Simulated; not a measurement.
The reference is Ni2Si (space group Pnma, No. 62; a = 5.0199 Å, b = 3.7313 Å, c = 7.0766 Å; non-magnetic). Axes: x, y, z lie along a, b, c of the conventional cell.

Structures relaxed with Kohn–Sham DFT with the PBE functional, run with PAW and 420 eV plane waves, no SOC.

Base:

Simulated powder pattern, Cu Kα1, λ = 1.54056 Å (kinematic, ideal powder, no thermal factors, no anomalous dispersion; the 10 strongest lines at most, above 2 %, up to 2θ = 90°):

| 2θ (°) | I/Imax (%) | hkl |
|---|---|---|
| 32.44 | 25 | (111) |
| 39.39 | 48 | (112) |
| 42.30 | 34 | (103) |
| 43.41 | 73 | (210) |
| 44.21 | 40 | (202) |
| 45.36 | 91 | (211) |
| 45.45 | 100 | (013) |
| 48.77 | 65 | (020) |
| 49.12 | 27 | (113) |
| 53.25 | 26 | (203) |

Now apply this change: uniaxial strain ε_xx = +2.20 %, all other strain components held at zero, atoms relaxed at fixed cell.

After the change:

Simulated powder pattern, Cu Kα1, λ = 1.54056 Å (kinematic, ideal powder, no thermal factors, no anomalous dispersion; the 10 strongest lines at most, above 2 %, up to 2θ = 90°):

```json
[
 {"2θ (°)": "32.22", "I/Imax (%)": "25", "hkl": "(111)"},
 {"2θ (°)": "39.20", "I/Imax (%)": "60", "hkl": "(112)"},
 {"2θ (°)": "42.13", "I/Imax (%)": "38", "hkl": "(103)"},
 {"2θ (°)": "42.74", "I/Imax (%)": "77", "hkl": "(210)"},
 {"2θ (°)": "43.54", "I/Imax (%)": "41", "hkl": "(202)"},
 {"2θ (°)": "44.71", "I/Imax (%)": "100", "hkl": "(211)"},
 {"2θ (°)": "45.45", "I/Imax (%)": "99", "hkl": "(013)"},
 {"2θ (°)": "48.77", "I/Imax (%)": "68", "hkl": "(020)"},
 {"2θ (°)": "48.97", "I/Imax (%)": "29", "hkl": "(113)"},
 {"2θ (°)": "52.67", "I/Imax (%)": "26", "hkl": "(203)"}
]
```

The indices refer to the base's conventional cell; one index is shown for lines that coincide.

Whether these cells are dynamically stable was not tested. Seeded moments were not kept for the base. All final runs are without spin polarisation.
